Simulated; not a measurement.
**BaTiO3, response to strain**

The reference is BaTiO3 (space group P4mm, No. 99).

```
BaTiO3
1.0
    3.97275     0.00000     0.00000
    0.00000     3.97275     0.00000
    0.00000     0.00000     4.11229
Ti Ba O
1 1 3
Cartesian
  1.98638   1.98638   1.85989
  0.00000   0.00000   3.84168
  1.98638   1.98638   3.68161
  1.98638   0.00000   1.69480
  0.00000   1.98638   1.69480
```

Cartesian axes are those of the cell as printed.

Strains are applied to the cell and any free atomic positions relax.

Levels (PAW, earlier PAW set): r2SCAN (500 eV, spin-orbit coupling left out); HSE06 (420 eV, no spin-orbit coupling).

Band gaps by level, all at the geometries relaxed with r2SCAN:

```json
[
 {"case": "base", "r2SCAN": "2.23 eV", "HSE06": "3.31 eV"},
 {"case": "uniaxial strain ε_xx = +0.86 %", "r2SCAN": "2.22 eV", "HSE06": "3.30 eV"},
 {"case": "tensor shear ε_yz = +1.57 %", "r2SCAN": "2.45 eV", "HSE06": "3.54 eV"}
]
```

Single points use the geometry relaxed with r2SCAN. HSE06 was sampled on its mesh, a few special points and the semilocal edge points, so its gap is an upper bound. The tetragonal phase is not the low-temperature ground state of BaTiO3, which is rhombohedral. In the base and ε_xx cases symmetry keeps Ti centred in the xy plane; the shear lifts this along y, and Ti moves off centre there, so that gap change includes the shift of the atoms. No phonon test of stability was made. All final runs are without spin polarisation.
